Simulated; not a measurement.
```yaml
crystal:
  lattice:
    - [7.40188, 4.27499, -0.00237]
    - [-2.46523, 4.27142, 0.00113]
    - [-0.00474, 0.00080, 13.38164]
  atoms:
    - { symbol: Al, position: [0.99813, 0.99998, 0.85317] }
    - { symbol: Ga, position: [0.50251, 0.49854, 0.85597] }
    - { symbol: Al, position: [0.33399, 0.00254, 0.18393] }
    - { symbol: Ga, position: [0.16811, 0.49906, 0.52331] }
    - { symbol: Ga, position: [0.83194, 0.49813, 0.19067] }
    - { symbol: Ga, position: [0.66534, 0.00074, 0.52445] }
    - { symbol: Al, position: [0.00356, 0.00408, 0.35168] }
    - { symbol: Al, position: [0.49615, 0.49630, 0.35300] }
    - { symbol: Al, position: [0.33304, 0.99938, 0.68375] }
    - { symbol: Al, position: [0.16683, 0.50097, 0.01671] }
    - { symbol: Al, position: [0.83410, 0.50000, 0.68269] }
    - { symbol: Ga, position: [0.66532, 0.99883, 0.02231] }
    - { symbol: Ga, position: [0.00301, 0.99681, 0.14180] }
    - { symbol: Al, position: [0.49640, 0.50244, 0.14830] }
    - { symbol: Al, position: [0.33308, 0.99943, 0.48081] }
    - { symbol: Ga, position: [0.16414, 0.49893, 0.80748] }
    - { symbol: Ga, position: [0.83371, 0.50091, 0.47489] }
    - { symbol: Ga, position: [0.67017, 0.99975, 0.80852] }
    - { symbol: Al, position: [0.00123, 0.99941, 0.64894] }
    - { symbol: Al, position: [0.49928, 0.49991, 0.64923] }
    - { symbol: Ga, position: [0.32970, 0.99987, 0.97747] }
    - { symbol: Ga, position: [0.17056, 0.50397, 0.31182] }
    - { symbol: Al, position: [0.83686, 0.49923, 0.98100] }
    - { symbol: Ga, position: [0.66201, 0.99714, 0.31238] }
    - { symbol: O, position: [0.01634, 0.66529, 0.41604] }
    - { symbol: O, position: [0.50723, 0.15863, 0.41809] }
    - { symbol: O, position: [0.34885, 0.65866, 0.74595] }
    - { symbol: O, position: [0.18540, 0.16598, 0.08504] }
    - { symbol: O, position: [0.85541, 0.16039, 0.74934] }
    - { symbol: O, position: [0.67651, 0.64197, 0.08247] }
    - { symbol: O, position: [0.82391, 0.14467, 0.41651] }
    - { symbol: O, position: [0.32561, 0.65856, 0.41742] }
    - { symbol: O, position: [0.15403, 0.13802, 0.74998] }
    - { symbol: O, position: [0.98834, 0.64366, 0.07955] }
    - { symbol: O, position: [0.65480, 0.64576, 0.74541] }
    - { symbol: O, position: [0.48384, 0.15917, 0.08770] }
    - { symbol: O, position: [0.98492, 0.34180, 0.58795] }
    - { symbol: O, position: [0.47950, 0.84019, 0.58445] }
    - { symbol: O, position: [0.31578, 0.35727, 0.91855] }
    - { symbol: O, position: [0.15725, 0.86035, 0.25026] }
    - { symbol: O, position: [0.82567, 0.83753, 0.91592] }
    - { symbol: O, position: [0.64486, 0.35394, 0.25159] }
    - { symbol: O, position: [0.83809, 0.80552, 0.58679] }
    - { symbol: O, position: [0.33914, 0.29883, 0.58548] }
    - { symbol: O, position: [0.15811, 0.80384, 0.91765] }
    - { symbol: O, position: [0.99938, 0.30120, 0.25441] }
    - { symbol: O, position: [0.67436, 0.30913, 0.91689] }
    - { symbol: O, position: [0.49257, 0.79854, 0.24728] }
    - { symbol: O, position: [0.18068, 0.85843, 0.58492] }
    - { symbol: O, position: [0.67892, 0.35421, 0.58740] }
    - { symbol: O, position: [0.51462, 0.85359, 0.91564] }
    - { symbol: O, position: [0.35263, 0.34120, 0.24993] }
    - { symbol: O, position: [0.01285, 0.33701, 0.91895] }
    - { symbol: O, position: [0.85164, 0.85013, 0.25173] }
    - { symbol: O, position: [0.16772, 0.18549, 0.41856] }
    - { symbol: O, position: [0.65860, 0.68857, 0.41546] }
    - { symbol: O, position: [0.49529, 0.19436, 0.74702] }
    - { symbol: O, position: [0.32975, 0.69162, 0.08516] }
    - { symbol: O, position: [0.99363, 0.70032, 0.74815] }
    - { symbol: O, position: [0.83464, 0.19980, 0.08208] }
```

The mixing enthalpy is taken against the end members in the corundum type (which need not be the stable form of Ga2O3), relaxed in the same cell and mesh.

The numbers are results of PBE (plane waves to 420 eV, PAW), not measurements. Scalar-relativistic, without spin–orbit coupling; PBE gaps are too small against experiment. Its k-point mesh 3×4×2, Fermi–Dirac width 0.01 eV.

Problem. Give the composition and order of this alloy cell, and its volume, bond lengths, mixing enthalpy and gap.

Solution. A 60-atom cell of (Al,Ga)2O3 started in the corundum structure, site fractions Al 0.500, Ga 0.500, short-range order 0.00 in the first shell of the mixed sites (0 is random, a negative value favours unlike neighbours), space group P1 at the end.
| Quantity | Result |
|---|---|
| volume per atom | 9.40 Å³ |
| Al–O bonds | 1.945 Å on average, from 1.873 to 2.055 (72) |
| Ga–O bonds | 2.019 Å on average, from 1.922 to 2.138 (72) |
| mixing enthalpy per site of the mixed sublattice | 26 meV |
| departure of the mean lattice parameter from Vegard's line | under 0.15 %, inside the noise of the relaxations |
| PBE gap over the mesh and listed points off it | 3.74 eV |
